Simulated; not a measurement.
The reference is V₃Ge in the A15 (Cr3Si type) structure (space group Pm-3n, No. 223; a = 4.738 Å; weakly ferromagnetic in this calculation, 0.88 μB per cell (sensitive to the mesh)). Axes: x, y, z lie along the cube axes.

Computed with DFT with r2SCAN, PAW potentials and a 500 eV plane-wave cutoff, no spin-orbit coupling, earlier PAW set.

Before the change:

```
Item                             Value
-----------------------------  -------
Shortest interatomic distance  2.369 Å
Pressure                       0.0 GPa
```

The change: uniaxial strain ε_yy = −3.01 %, all other strain components held at zero; the atoms relax in the strained cell.

**Question.** Estimate the effect on the largest internal atomic displacement.

**Answer.** The largest internal atomic displacement is 0.028 Å.

**Question.** What happens to the energy relative to the base?

**Answer.** The energy rises by 12 meV/atom.

**Question.** What does the calculation give for the shortest interatomic distance after the change?

**Answer.** The shortest interatomic distance decreases by 0.071 Å to 2.298 Å.

**Question.** Predict the new pressure.

**Answer.** The pressure (mean of the normal stresses, compression positive) goes from zero to 6.4 GPa.

Real V₃Ge is a non-magnetic superconductor; the weak moment of the base is a result of the r2SCAN calculation. Without a gap, meshes like the base's 10×10×10 leave anisotropic stresses uncertain by several tenths of a GPa, and small strain energies with them. Whether these cells are dynamically stable was not tested. The strained cell ended non-magnetic, so the energy change also includes the loss of the base's small moment; another magnetic solution may exist.
